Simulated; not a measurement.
```xyz
8
Lattice="4.6965 0.0000 0.0000 0.0000 4.6965 0.0000 0.0000 0.0000 13.2049" Properties=species:S:1:pos:R:3 pbc="T T T"
Cd     0.0000     0.0000    -0.0029
Te     2.3482     0.0000     1.6453
Cd     2.3482     2.3482     3.2928
Te     0.0000     2.3482     4.9402
Cd     0.0000     0.0000     6.5884
Te     2.3482     0.0000     8.2288
Hg     2.3482     2.3482     9.8952
Te     0.0000     2.3482    11.5617
```

These are PBE (plane waves to 420 eV, PAW) values and carry that method's errors. Scalar-relativistic, without spin–orbit coupling; with elements this heavy it can move edges by tenths of an eV. Its k-point mesh 7×7×3, Fermi–Dirac width 0.01 eV.

This cell holds two materials in layers. Name them, and give its gap.

A (001) superlattice of 3 double layers of CdTe and 1 of HgTe (both in the zinc blende type), in-plane lattice that of InSb; the cell holds Cd3Te4Hg1.
- strain of bulk CdTe held on this lattice, in plane and along the normal: +0.37 %, then -0.44 %
- PBE gap of the superlattice over the mesh and listed points off it: 0.18 eV
